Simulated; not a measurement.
## GaSe (1×1) on PtSe2 (1×1), started at antiparallel, shifted by (2/3,1/3) (PtSe2 octahedral (1T); facing atoms over hollows or bridges; layers strained to one cell)

Methods: PBE+D3(BJ) (plane waves to 420 eV, PAW); PBE (plane waves to 420 eV, PAW); r2SCAN (plane waves to 500 eV, PAW); PBE+D3(BJ) with spin-orbit coupling (plane waves to 420 eV, PAW); HSE06 (plane waves to 420 eV, PAW). Geometries and values that name no level are of the first. Values not marked SOC have no spin–orbit coupling; PBE gaps are too small against experiment. Its k-point mesh 9×9×1, Fermi–Dirac width 0.01 eV. HSE06 ran on meshes of its own (9×9×1); its edges and gaps are taken over the mesh and over extra points off it, mostly where PBE has its edges. A dipole correction is on.

The gap between facing atomic planes is 3.05 Å, the step of the vacuum level across the stack (top less bottom) comes out as -0.11 eV and the in-plane strain of GaSe against the same sheet relaxed alone comes out as -1.7 %. The interaction energy of the frozen layers is -23.3 meV/Å², the interaction energy without the D3 term at this geometry is +4.4 meV/Å² and the interaction energy at r2SCAN, without a dispersion term, at this geometry is -1.6 meV/Å². The r2SCAN gap over the mesh and listed points off it is 1.38 eV and the spacing and interaction energy when relaxed at plain PBE (a flat surface, so the spacing is loose) is 4.2 Å and -0.6 meV/Å². The PBE gap over the mesh and listed points off it is 1.19 eV, indirect (lowest direct gap 1.47 eV), the valence and conduction edges under the vacuum level of the lower face comes out as 5.41 and 4.22 eV and the HSE06 gap at the same geometry is 1.77 eV. The PBE+SOC gap at the same geometry is 1.13 eV. The valence and conduction offsets, upper less lower, from the shift of the potential inside the sheets is -0.38 and +0.70 eV, the pair of offsets from the separate layers' vacuum levels is -0.26 and +0.82 eV and the alignment is type I (straddling).

```
CELL_PARAMETERS angstrom
      3.70673     0.00000     0.00000
     -1.85337     3.21013     0.00000
      0.00000     0.00000    28.52000
ATOMIC_POSITIONS crystal
  Se 0.66667 0.33333 0.31526
  Pt 0.00000 0.00000 0.36177
  Se 0.33333 0.66667 0.40799
  Se 0.00000 0.00000 0.51490
  Ga 0.33333 0.66667 0.55733
  Ga 0.33333 0.66667 0.64297
  Se 0.00000 0.00000 0.68541
```
